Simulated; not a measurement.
Point defect Sr on the Zr site in monoclinic ZrO2

Method: PBE, PAW (plane waves to 420 eV). A 2×2×2 supercell of 96 sites was used; the energies come from a 2×2×2 shifted sampling of its zone. Site at the start: the Zr site. Finite-size correction: monopole term and site-potential alignment. Dielectric constants: PBE linear response of the host. Finite-size and sampling errors can reach tenths of an eV here.  Spin–orbit coupling is left out. Each state is the lowest found from its start.

Formation energies E_f are given with the Fermi level at the valence-band maximum. Chemical conditions: O-rich (Δμ(Zr) = -10.26 eV, Δμ(Sr) = -6.18 eV, bounded by SrZrO3 (Pnma); only phases computed here count, gases as isolated molecules at 0 K); Zr-rich (Δμ(Zr) = 0.00 eV, Δμ(Sr) = -1.05 eV, bounded by SrZrO3 (Pnma); only phases computed here count, gases as isolated molecules at 0 K). Reference phases: Sr: fcc Sr, Zr: hcp Zr.

```
charge         moment (μB)  point group  largest move off a lattice site (Å)  image correction with alignment (eV)  E_f, O-rich (eV)  E_f, Zr-rich (eV)
------  ------------------  -----------  -----------------------------------  ------------------------------------  ----------------  -----------------
+1*                    1.0           C1                                 0.51                                     –                 –                  –
0†      not spin-polarised            –                                 0.28                                  0.00              3.34               8.47
−1†                    1.0            –                                 0.27                                  0.13                 –                  –
−2      not spin-polarised           C1                                 0.27                                  0.35              3.46               8.59
```

* At this level the carrier isn't localised at the defect: at charge +1 holes occupy the valence band. Such a state is shallow or no state of the defect, and this cell gives it no level.

† Not settled in this cell, so no level is given: charge 0: a level filled in part, carriers not clearly localised, level within 0.1 eV of a band edge or past it; charge −1: carriers not clearly localised.

Point groups are those of the whole cell at tolerances of 0.03 and 0.1 Å ("near" where only the looser one holds); none is given for unsettled states.

Flagged in the runs: a host whose relaxation on this sampling wasn't shown to rest, a strain field that reaches the edge of the cell.

All states together cost roughly 4 core-hours.
